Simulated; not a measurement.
The structure below was relaxed with PBEsol-D3(BJ) (plane waves to 420 eV, PAW, no spin-orbit coupling).

```
CELL_PARAMETERS angstrom
      4.09020     0.00000     0.00000
      0.00000     4.09020     0.00000
      0.00000     0.00000     3.01579
ATOMIC_POSITIONS crystal
  Cd 0.00000 0.50000 0.31394
  Cd 0.50000 0.00000 0.68606
  O  0.50000 0.50000 0.00000
  O  0.00000 0.00000 0.00000
```

Problem. Find the space group and the Wyckoff positions.

Solution. Space group P4/nmm, origin choice 1 (No. 129); a = b = 4.0902 Å, c = 3.0158 Å, α = β = γ = 90.00°

```json
[
 {"atom": "Cd", "site": "2c", "symmetry": "4mm", "x": "0.0000", "y": "0.5000", "z": "0.3139"},
 {"atom": "O", "site": "2a", "symmetry": "-4m2", "x": "0.0000", "y": "0.0000", "z": "0.0000"}
]
```

Problem. Describe the coordination.

Solution. The crystal has 4 atoms in its conventional cell. Lattice parameters: a = 4.090 Å, b = 4.090 Å, c = 3.016 Å, α = 90.00°, β = 90.00°, γ = 90.00°. Cd is surrounded by 4 O at 2.254 Å. O sees 4 Cd at 2.254 Å. (Neighbours: up to the widest gap in distance over summed covalent radii, below 1.35, at either atom; cation-cation and far metal-metal contacts left out.)

Stability against distortions was not tested. The final runs are not spin-polarised. The cell was made from SnO by this change: Sn → Cd; the result is a hypothetical phase, not in the database extracts checked. CdO changed shape or symmetry markedly on relaxing and may have left the parent's structure type.

The program is an electronic-structure code.
